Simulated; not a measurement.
Start from Fe in the bcc (W type) structure (space group Im-3m, No. 229; a = 2.865 Å; ferromagnetic).

The other end (x = 1) is Cr in the bcc (W type) structure (space group Im-3m, No. 229; non-magnetic): 11.32 Å³/atom, gap zero.

Level of theory: r2SCAN/PAW, no spin-orbit coupling.

Base values:

The volume per atom is 11.75 Å³.

Perturbation: Cr replaces 50.0 % of the Fe, ordered in a cell of 4 atoms (starting symmetry Imma) and fully relaxed.

Tabulated Pauling electronegativity and covalent radius: Fe 1.83, 1.32 Å; Cr 1.66, 1.39 Å.

Starting cell:

```xyz
4
Lattice="0.0000 0.0000 -2.8470 -2.8470 2.8470 0.0000 4.2705 1.4235 1.4235" Properties=species:S:1:pos:R:3 pbc="T T T"
Fe     0.0000     0.0000     0.0000
Cr     2.8470     2.8470     0.0000
Cr     0.0000     2.8470     0.0000
Fe     1.4235     1.4235    -1.4235
```

Question: Predict the new volume per atom.

Answer: The volume per atom drops by 0.145 Å³ (11.75 Å³ → 11.61 Å³).

The magnetic state is the one reached from the starting moments; the real material's order can differ, and small cells can't hold many antiferromagnetic ones. Each cell is one ordered arrangement of few atoms, which overstates ordering effects compared with a random alloy. No phonon test of stability was made. All moments were started parallel. The mixed cell ended ferrimagnetic, with 2.66 μB on each Fe and a small opposite moment of 0.24 μB on each Cr; pure Cr lost its moment. Spin-polarised in the final run: CrFe and base; the other runs are not. Real Cr is antiferromagnetic at low temperature and ambient pressure, an order that the one-atom cell of pure Cr doesn't hold. Real disordered bcc Fe–Cr alloys expand slightly as Cr is added to Fe, so the drop belongs to this ordered cell, its magnetic state and this level of theory.
